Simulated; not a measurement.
H on the 1x1 (100) surface of cubic SrTiO3 (a phase of room or higher temperature, not the 0 K ground state) (cut with top plane 2 O + Ti), one in a 1x1 cell, energies for each (15.5 Å²). Energies are against ½ H2(g), without zero-point or thermal terms; each row is named by its start. No converged result for: 2 more starts. Neither row has H bonded to a surface O, where it forms a hydroxyl and is usually far more stable; both are weakly held H atoms near Ti, so the lower row isn't the surface's best adsorption energy.

Host crystal: cubic SrTiO3, with a band gap (PBE, scalar-relativistic without spin-orbit coupling).

Calculation: PBE (plane waves to 420 eV, PAW).

Slab: 14 atoms, 7.8 Å thick at the start under the adsorbate (thin: gaps and levels are the slab's own); k 6x6x1, smearing 0.01 eV, dipole-corrected; 5 atoms held, the rest relaxed; each run with such symmetry as its start has; spin-polarised, no spin-orbit, no U, no dispersion correction.

A negative adsorption energy means that the adsorbate is more stable on the surface than in its reference. Heights count from the host atoms within 0.3 Å of the top one.

```csv
starting site,E_ads (eV),height (Å),nearest host atom (Å),bonded to,change of the vacuum step (eV),lateral drift (Å),moment (μB)
top Ti,2.20,2.21,Ti 2.26,Ti,-0.31,0.0,1.0
hollow O-O-Ti,2.10,1.58,Ti 2.01,Ti,0.12,0.3,1.0
```
